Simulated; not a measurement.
CsCl-type TlI (high-temperature phase), treated with PBE (plane waves, PAW).

Run with plane-wave cutoff 520 eV, scalar-relativistic PAW data made under PBE.

Computed at the level's own relaxed cell.

Task: Predict the equilibrium volume per atom and equilibrium lattice constant a.

Result: 
equilibrium volume per atom: 39.35 Å³/atom
equilibrium lattice constant a: 4.285 Å

Note: the volume lies 6 % above that of the published cell.

Spin–orbit coupling is not included; it can shift volumes and moduli of such heavy elements.

Static lattice: no zero-point or thermal effects.

It cost about 60 core-seconds (a rough figure) of CPU time.
